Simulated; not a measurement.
Start from PbTiO3 in the cubic perovskite structure (space group Pm-3m, No. 221; a = 3.966 Å). Axes: x, y, z lie along the cube axes.

Method: PBE (PAW; 420 eV plane waves; scalar-relativistic without spin-orbit coupling).

For the base:

- Band gap = 1.66 eV
- Pressure = 0.01 GPa

It is then changed as follows: tensor shear ε_xz = +2.49 % (engineering shear γ = 0.0498), atoms relaxed at fixed cell.

Q: What does the calculation give for the band gap after the change?

A: The band gap drops by 0.11 eV to 1.55 eV.

Q: Estimate the effect on the pressure.

A: The pressure (mean of the normal stresses, compression positive) goes up by 0.189 GPa (0.01 GPa → 0.19 GPa).

With Pb present, leaving out spin-orbit coupling can change the band edges. The cells carry an imposed strain or load. No phonon test of stability was made. The final runs are not spin-polarised. Many cubic perovskites are stable only at high temperature; tilts and polar distortions were not tested. This is not the structure that PbTiO3 has at room temperature and ambient pressure.
